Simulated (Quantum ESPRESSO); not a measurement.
The steps of a band-structure calculation for SnO2 (Pbcn, 12 atoms in the cell) with Quantum ESPRESSO.

Computed with PBEsol, GBRV 1.5 ultrasoft (PBESOL) pseudopotentials (plane waves; Quantum ESPRESSO).

Step 1 (scf):

```fortran
&CONTROL
 calculation = 'scf'
 prefix = 'sno2'
 outdir = './work'
 pseudo_dir = './'
 verbosity = 'high'
 tprnfor = .true.
 tstress = .true.
/
&SYSTEM
 ibrav = 0
 celldm(1) = 8.94813666
 nat = 12
 ntyp = 2
 ecutwfc = 40
 ecutrho = 200
 occupations = 'fixed'
 nbnd = 64
/
&ELECTRONS
 conv_thr = 1.0e-11
 mixing_beta = 0.4
/
ATOMIC_SPECIES
Sn   118.7100  sn_pbesol_v1.4.uspp.F.UPF
O     15.9990  o_pbesol_v1.2.uspp.F.UPF
ATOMIC_POSITIONS {crystal}
Sn    0.50000000    0.66545000    0.75000000
Sn    0.50000000    0.33455000    0.25000000
Sn    0.00000000    0.83455000    0.25000000
Sn    0.00000000    0.16545000    0.75000000
O     0.73031000    0.60712000    0.07860000
O     0.26969000    0.39288000    0.92140000
O     0.76969000    0.89288000    0.57860000
O     0.23031000    0.10712000    0.42140000
O     0.23031000    0.89288000    0.92140000
O     0.76969000    0.10712000    0.07860000
O     0.26969000    0.60712000    0.42140000
O     0.73031000    0.39288000    0.57860000
K_POINTS {automatic}
4 3 3  1 1 1
CELL_PARAMETERS {alat}
   1.00000000     0.00000000     0.00000000
   0.00000000     1.21451485     0.00000000
   0.00000000     0.00000000     1.10811907
```

Step 2 (bands):

```fortran
&CONTROL
 calculation = 'bands'
 prefix = 'sno2'
 outdir = './work'
 pseudo_dir = './'
 verbosity = 'high'
/
&SYSTEM
 ibrav = 0
 celldm(1) = 8.94813666
 nat = 12
 ntyp = 2
 ecutwfc = 40
 ecutrho = 200
 occupations = 'fixed'
 nbnd = 64
/
&ELECTRONS
 conv_thr = 1.0e-11
 startingwfc = 'random'
 diago_thr_init = 1.0d-6
 diagonalization = 'cg'
/
ATOMIC_SPECIES
Sn   118.7100  sn_pbesol_v1.4.uspp.F.UPF
O     15.9990  o_pbesol_v1.2.uspp.F.UPF
ATOMIC_POSITIONS {crystal}
Sn    0.50000000    0.66545000    0.75000000
Sn    0.50000000    0.33455000    0.25000000
Sn    0.00000000    0.83455000    0.25000000
Sn    0.00000000    0.16545000    0.75000000
O     0.73031000    0.60712000    0.07860000
O     0.26969000    0.39288000    0.92140000
O     0.76969000    0.89288000    0.57860000
O     0.23031000    0.10712000    0.42140000
O     0.23031000    0.89288000    0.92140000
O     0.76969000    0.10712000    0.07860000
O     0.26969000    0.60712000    0.42140000
O     0.73031000    0.39288000    0.57860000
K_POINTS {crystal_b}
16
  0.00000000   0.00000000   0.00000000   7  ! G
 -0.50000000   0.00000000   0.00000000   6  ! X
 -0.50000000   0.00000000  -0.50000000   7  ! S
  0.00000000   0.00000000  -0.50000000   6  ! Y
  0.00000000   0.00000000   0.00000000   5  ! G
  0.00000000  -0.50000000   0.00000000   7  ! Z
 -0.50000000  -0.50000000   0.00000000   6  ! U
 -0.50000000  -0.50000000  -0.50000000   7  ! R
  0.00000000  -0.50000000  -0.50000000   6  ! T
  0.00000000  -0.50000000   0.00000000   1  ! Z
  0.00000000   0.00000000  -0.50000000   5  ! Y
  0.00000000  -0.50000000  -0.50000000   1  ! T
 -0.50000000  -0.50000000   0.00000000   5  ! U
 -0.50000000   0.00000000   0.00000000   1  ! X
 -0.50000000   0.00000000  -0.50000000   5  ! S
 -0.50000000  -0.50000000  -0.50000000   1  ! R
CELL_PARAMETERS {alat}
   1.00000000     0.00000000     0.00000000
   0.00000000     1.21451485     0.00000000
   0.00000000     0.00000000     1.10811907
```

Step 3 (bands.x):

```fortran
&BANDS
 prefix = 'sno2'
 outdir = './work'
 filband = 'bands.dat'
 lsym = .false.
/
```

Output of bands (abridged):

```
     Atomic positions and unit cell read from directory:
     ./work/sno2.save/

     Message from routine setup:
     using ibrav=0 with symmetry is DISCOURAGED, use correct ibrav instead
     G-vector sticks info
     --------------------
     sticks:   dense  smooth     PW     G-vecs:    dense   smooth      PW
     Sum        1545    1239    361                45985    32925    5297

     bravais-lattice index     =            0
   [... lines left out ...]
     unit-cell volume          =     964.2443 (a.u.)^3
   [... lines left out ...]

   -11.4717 -11.3354 -11.2535 -10.9619 -10.8380 -10.6777 -10.5750 -10.5609
   -10.5224 -10.4802 -10.4610 -10.4531 -10.4236 -10.4164 -10.3816 -10.3684
   -10.3643 -10.3590 -10.3503 -10.3306  -9.4587  -7.7645  -7.5106  -7.4116
    -7.1612  -5.9967  -5.9384  -5.7669   1.2926   2.3166   2.5007   3.9975
     4.4003   4.7206   4.9916   6.2219   6.2300   6.2322   6.3731   6.9204
     7.0943   7.1087   7.7581   7.7803   8.0357   8.2364   8.5260   8.5425
     8.5631   8.9927   9.0343   9.1345  10.4296  15.2388  15.2953  15.8315
    16.1047  16.9292  17.6959  19.0705  19.1779  19.3390  19.8774  20.2547

          k =-0.0714 0.0000 0.0000 (  4098 PWs)   bands (ev):

   -11.4717 -11.3224 -11.2510 -10.9663 -10.8610 -10.6755 -10.5745 -10.5622
   -10.5219 -10.4792 -10.4599 -10.4513 -10.4257 -10.4172 -10.3821 -10.3699
   -10.3634 -10.3592 -10.3503 -10.3311  -9.4401  -7.7579  -7.5734  -7.3598
    -7.1238  -6.0584  -5.9539  -5.7392   1.3446   2.2546   2.4782   4.0860
     4.4011   4.5411   5.1977   6.1888   6.1942   6.2387   6.2828   6.8478
     6.9319   7.3545   7.7873   7.8155   8.0503   8.2478   8.5158   8.5424
     8.5791   8.9199   9.0041   9.1291  10.6092  15.0948  15.2796  15.6909
    16.2466  17.0800  17.6628  19.0746  19.1491  19.1626  19.9344  20.2335

   [... 74 blocks of this kind left out ...]
```

Output of bands.x (abridged):

```
     Reading xml data from directory:

     ./work/sno2.save/

     G-vector sticks info
     --------------------
     sticks:   dense  smooth     PW     G-vecs:    dense   smooth      PW
     Sum        1545    1239    361                45985    32925    5297

     Reading collected, re-writing distributed wavefunctions
     high-symmetry point:  0.0000 0.0000 0.0000   x coordinate   0.0000
     high-symmetry point: -0.5000 0.0000 0.0000   x coordinate   0.5000
     high-symmetry point: -0.5000 0.0000-0.4512   x coordinate   0.9512
     high-symmetry point:  0.0000 0.0000-0.4512   x coordinate   1.4512
     high-symmetry point:  0.0000 0.0000 0.0000   x coordinate   1.9024
     high-symmetry point:  0.0000-0.4117 0.0000   x coordinate   2.3141
   [... 5 lines left out ...]
     high-symmetry point:  0.0000-0.4117-0.4512   x coordinate   4.6282
     high-symmetry point: -0.5000-0.4117 0.0000   x coordinate   4.6282
     high-symmetry point: -0.5000 0.0000 0.0000   x coordinate   5.0399
     high-symmetry point: -0.5000 0.0000-0.4512   x coordinate   5.0399
     high-symmetry point: -0.5000-0.4117-0.4512   x coordinate   5.4516

     Plottable bands (eV) written to file bands.dat.gnu
     Bands written to file bands.dat

   JOB DONE.
```

The gap along the path is 1.28 eV.

The starting cell comes from a database of computed structures (which also holds hypothetical and non-ambient phases and stackings), without a prior relaxation at this level.
